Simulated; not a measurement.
diamond-type Si, (110) cell, strained to Si -3.0% (held in plane at the lattice of Si strained by -3 %): strain -2.97 and -3.05 % in plane, +1.76 % along the normal after relaxing.

```xyz
4
Lattice="3.7530 0.0000 0.0000 0.0000 5.3033 0.0000 0.0000 0.0000 3.9359" Properties=species:S:1:pos:R:3 pbc="T T T"
Si     0.0000    -0.0191     0.0000
Si     1.8765     1.3450     0.0000
Si     1.8765     2.6325     1.9680
Si     0.0000     3.9966     1.9680
```

Levels used, each named beside its values: PBE (plane waves to 420 eV, PAW); r2SCAN (plane waves to 500 eV, PAW); PBE with spin-orbit coupling (plane waves to 420 eV, PAW); HSE06 (plane waves to 420 eV, PAW); HSE06 with spin-orbit coupling (plane waves to 420 eV, PAW). Geometries and values that name no level are of the first. Values not marked SOC have no spin–orbit coupling; PBE gaps are too small against experiment. Its k-point mesh 8×6×8, Fermi–Dirac width 0.01 eV. HSE06 ran on meshes of its own (5×4×5, 5×3×4); its edges and gaps are taken over the mesh and over extra points off it, mostly where PBE has its edges.

All levels ran on one geometry.

```tsv
level	mesh	gap (eV)	valence edge over the mean potential (eV)	conduction edge (eV)
PBE	8×6×8	under 0.05	–	–
r2SCAN	8×6×8	0.15	5.19	5.35
HSE06	5×4×5	…	…	…
PBE+SOC	8×6×8	under 0.05	–	–
HSE06+SOC	5×3×4	…	…	…
```

Q: What belongs in the gaps?

A: 
- HSE06, gap (eV): 0.54
- HSE06, valence edge over the mean potential (eV): 4.92
- HSE06, conduction edge (eV): 5.46
- HSE06+SOC, gap (eV): 0.55
- HSE06+SOC, valence edge over the mean potential (eV): 4.92
- HSE06+SOC, conduction edge (eV): 5.47
